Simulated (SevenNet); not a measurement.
## Tetragonal perovskite PbTiO3

The numbers are results of the machine-learned potential SevenNet-0 (trained on PBE and PBE+U data), not measurements.

Cell (relaxed at this level):

```xyz
5
Lattice="3.8369 0.0000 0.0000 0.0000 3.8369 0.0000 0.0000 0.0000 4.8441" Properties=species:S:1:pos:R:3 pbc="T T T"
Ti     1.9184     1.9184     2.4853
Pb     0.0000     0.0000     4.6171
O      1.9184     1.9184     0.7404
O      0.0000     1.9184     3.0395
O      1.9184     0.0000     3.0395
```

```json
{
 "lattice_constant_a": "3.837 Å",
 "c axis length": "4.844 Å"
}
```

Measured, for comparison: lattice constant a 3.88 Å, lattice parameter c 4.155 Å (0 K, extrapolated to 0 K; as tabulated in Zhang et al. (2017), arXiv:1702.04817). Computed (rounded) less measured: lattice constant a -1.1 %, lattice parameter c +16.6 %.

A machine-learned potential is trained on density-functional data: it inherits that level's misses and adds fitting errors of its own.

Note: the model gives imaginary modes for this phase (in the spectrum interpolated from a supercell); the model's c/a of 1.26 is far from the 1.06 of the starting cell; this model's volume lies 13 % above that of the starting cell (a measured, published or database cell).
